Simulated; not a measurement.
```yaml
crystal:
  lattice:
    - [4.69647, 0.00000, 0.00000]
    - [0.00000, 4.69647, 0.00000]
    - [0.00000, 0.00000, 39.72848]
  atoms:
    - { symbol: Cd, position: [0.00000, 0.00000, 0.00011] }
    - { symbol: Te, position: [0.50000, 0.00000, 0.04152] }
    - { symbol: Cd, position: [0.50000, 0.50000, 0.08302] }
    - { symbol: Te, position: [0.00000, 0.50000, 0.12441] }
    - { symbol: Cd, position: [0.00000, 0.00000, 0.16585] }
    - { symbol: Te, position: [0.50000, 0.00000, 0.20727] }
    - { symbol: Cd, position: [0.50000, 0.50000, 0.24868] }
    - { symbol: Te, position: [0.00000, 0.50000, 0.29013] }
    - { symbol: Cd, position: [0.00000, 0.00000, 0.33152] }
    - { symbol: Te, position: [0.50000, 0.00000, 0.37302] }
    - { symbol: Cd, position: [0.50000, 0.50000, 0.41442] }
    - { symbol: Te, position: [0.00000, 0.50000, 0.45584] }
    - { symbol: Hg, position: [0.00000, 0.00000, 0.49782] }
    - { symbol: Te, position: [0.50000, 0.00000, 0.53974] }
    - { symbol: Hg, position: [0.50000, 0.50000, 0.58152] }
    - { symbol: Te, position: [0.00000, 0.50000, 0.62349] }
    - { symbol: Hg, position: [0.00000, 0.00000, 0.66535] }
    - { symbol: Te, position: [0.50000, 0.00000, 0.70727] }
    - { symbol: Hg, position: [0.50000, 0.50000, 0.74919] }
    - { symbol: Te, position: [0.00000, 0.50000, 0.79105] }
    - { symbol: Hg, position: [0.00000, 0.00000, 0.83302] }
    - { symbol: Te, position: [0.50000, 0.00000, 0.87480] }
    - { symbol: Hg, position: [0.50000, 0.50000, 0.91672] }
    - { symbol: Te, position: [0.00000, 0.50000, 0.95869] }
```

Methods: PBE (plane waves to 420 eV, PAW); r2SCAN (plane waves to 500 eV, PAW); HSE06 (plane waves to 420 eV, PAW); HSE06 with spin-orbit coupling (plane waves to 420 eV, PAW). Geometries and values that name no level are of the first. Values not marked SOC have no spin–orbit coupling. Its k-point mesh 7×7×1, Fermi–Dirac width 0.01 eV. HSE06 ran on meshes of its own (4×4×1, 4×4×3); its edges and gaps are taken over the mesh and over extra points off it, mostly where PBE has its edges.

Q: This cell holds two materials in layers. Name them, and give its gap and band alignment.

A: A (001) superlattice of 6 double layers of CdTe and 6 of HgTe (both in the zinc blende type), in-plane lattice that of InSb; the cell holds Cd6Te12Hg6. Offsets are the edge of HgTe less that of CdTe.
| Property | Value |
|---|---|
| strain of bulk CdTe held on this lattice, in plane and along the normal | +0.37 %, then -0.44 % |
| PBE gap of the superlattice over the mesh and listed points off it | under 0.05 eV |
| HSE06 gap of the superlattice over the mesh and listed points off it | 0.35 eV |
| r2SCAN gap of the superlattice over the mesh and listed points off it | under 0.05 eV |
| HSE06+SOC gap of the superlattice over the mesh and listed points off it | 0.08 eV |
| valence offset with the HSE06 line-up | +0.50 eV |
| valence offset (HSE06+SOC) | +0.55 eV |
